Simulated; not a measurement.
Checking a run of the unnamed code on LiPS3 (C2/m, 10 atoms in the cell). The aim is a self-consistent single point with DFT, r2SCAN, plane waves, default PAW files made with PBE.

The input file:

Unnamed-code input:
```yaml
crystal:
  lattice:
    - [5.56558100, -3.50840500, 0.00000000]
    - [5.56558100, 3.50840500, 0.00000000]
    - [-3.80110400, 0.00000000, 5.31486900]
  atoms:
    - { symbol: Li, position: [0.75930000, 0.24070000, 0.00000000] }
    - { symbol: Li, position: [0.24070000, 0.75930000, 0.00000000] }
    - { symbol: P, position: [0.15390000, 0.15390000, 0.58060000] }
    - { symbol: P, position: [0.84610000, 0.84610000, 0.41940000] }
    - { symbol: S, position: [0.22120000, 0.77880000, 0.50000000] }
    - { symbol: S, position: [0.77880000, 0.22120000, 0.50000000] }
    - { symbol: S, position: [0.19780000, 0.19780000, 0.32610000] }
    - { symbol: S, position: [0.80220000, 0.80220000, 0.67390000] }
    - { symbol: S, position: [0.31920000, 0.31920000, 0.93850000] }
    - { symbol: S, position: [0.68080000, 0.68080000, 0.06150000] }
basis:
  ecutrho_ratio: 1
kpoints:
  mp_grid:
    grid: [4, 4, 4]
hamiltonian:
  xc: r2scan
  pseudopotentials:
    kind: paw
scf:
  occupations:
    method: fermi_dirac
    width: 0.0037 Ry
output:
  forces: true
  eigenvalues: true
  stress: true
```

Log, with long lists cut:

```
WARN basis.ecutwfc = 500 eV, the default
   [... lines left out ...]
Pseudopotential: Li, paw, valence charge 3
Pseudopotential: P, paw, valence charge 5
Pseudopotential: S, paw, valence charge 6
Crystal: 10 atoms, lattice volume = 207.560 Å³
Basis set: ecut = 500 eV, 5249 PW (Γ), exchange–correlation on 144×144×144 points (64 copies of the dense FFT grid, shifted against one another)
Bands: 36, of which v1, the nominal top of the filled ones, is band 26 counted from 1 (25 counted from 0)
Symmetry: 4 space group operations
Space group: C2/m (ITA 12), of the structure as read, at distance tolerance 5.9e-5 Å
k-points: 24 of 64
PAW frozen core: P, regenerated for the run's functional
PAW frozen core: S, regenerated for the run's functional
Initial density: superposition of atomic densities (neutral atoms: chi_scale 0, normalization atom), corrected by the library's trained network
Initial wavefunctions: pseudopotential atomic-orbital guess
Eigensolver: davidson
Functional: x = r2scan, c = r2scan; τ floored in thin density (d = 2e-4 eV/Å³)
SCF iter   1: F=—  HF=-7370.232555 eV  |F-HF|=—  |Δ(HF+E_count)|=         —  Δρ=4.94e-3  dr2=7.84e-2  dr2_τ=1.48e-1  ethr=1.77e-3  ⟨swp⟩=8.6  Hψ=4877  notcnv=0  defer=17
all-band conjugate gradients solve this SCF's bands
preconditioner: auto → Resta (q_TF=auto, 2.166 Å⁻¹)
   [... lines left out ...]
SCF iter   5: F=—  HF=-7370.322429 eV  |F-HF|=—  |Δ(HF+E_count)|=   1.14e-5  Δρ=3.13e-5  dr2=4.00e-6  dr2_τ=2.21e-7  ethr=1.07e-7  ⟨swp⟩=2.0  Hψ=1394  notcnv=0  defer=80
SCF iter   6: F=—  HF=-7370.322429 eV  |F-HF|=—  |Δ(HF+E_count)|=   4.57e-7  Δρ=8.31e-6  dr2=2.17e-7  dr2_τ=1.20e-8  ethr=7.70e-9  ⟨swp⟩=3.0  Hψ=1429  notcnv=0  defer=80
SCF iter   7: F=-7370.322429 eV  HF=-7370.322429 eV  |F-HF|=1.42e-10  |Δ(HF+E_count)|=   7.00e-8  Δρ=1.75e-6  dr2=1.02e-8  dr2_τ=7.37e-10  ethr=1.92e-10  ⟨swp⟩=12.1  Hψ=4673  notcnv=0
SCF 1 converged in 7 iterations: F = -7370.322429 eV  dr2 = 1.02e-8
Free energy (F): -7370.322429 eV
Internal energy: -7370.322429 eV  (E = F + TS)
E sigma→0 (E₀):  -7370.322429 eV
Fermi energy:    4.601271 eV
--- Forces (eV/Å), atoms counted from 1 ---
  atom   1  Li     0.00000000     0.00713620     0.00000000
  atom   2  Li     0.00000000    -0.00713620     0.00000000
  atom   3  P     -0.29225136     0.00000000    -0.24523464
  atom   4  P      0.29225136     0.00000000     0.24523464
  atom   5  S      0.00000000    -0.07420684     0.00000000
  atom   6  S      0.00000000     0.07420684     0.00000000
  atom   7  S      0.15365612     0.00000000    -0.16902280
  atom   8  S     -0.15365612     0.00000000     0.16902280
   [... lines left out ...]
  P = ⅓ Tr σ = 1.3909 GPa (13.909 kbar)
  The stress holds the Pulay correction, which leaves out the density cutoff's part. Without it, at fixed plane waves, as pw.x and ABINIT print it …
   [... lines left out ...]
```

**Question.** Can these results be used? Check the input.

**Answer.** The run is not sound. The fault is a density cutoff or grid that is too coarse. The density and potential grid has to resolve products of orbitals and any augmentation charge. To fix it, restore the density cutoff. The run converged in 7 iterations without an error; against the sound input the free energy goes down by 6.2 meV/atom, the pressure goes from 0.99 to 1.39 GPa, the largest force goes from 0.355 to 0.382 eV/Å and the gap on the mesh moves little (2.166 to 2.164 eV). The full log also holds (shortened here): “WARN basis.ecutrho_ratio = 1 (ecutrho = 500 eV) is below the records' recommended cutoff”. At a fixed set of plane waves, without the program's Pulay estimate, the pressure is 1.38 GPa against 0.98 GPa.

The sound input it was made from differs as follows (other fixes are possible):
```diff
-basis:
-  ecutrho_ratio: 1
```

With that input, the run converged in 7 iterations: free energy E − TS (on the zero of these files) -7370.2600 eV; top of the valence band (on the code's own zero) 3.52 eV; gap on the k-point mesh 2.17 eV; pressure 0.99 GPa; largest force (vector length) 0.355 eV/Å (DFT, r2SCAN, plane waves, default PAW files made with PBE).

On the sound input: the starting cell comes from a database of published, mostly measured structures (it also holds non-ambient and calculated ones), without a prior relaxation at this level. Its lattice was rescaled by a random factor within 2.5 % of one. The unnamed code's pressure includes its estimate of the finite-basis (Pulay) stress.
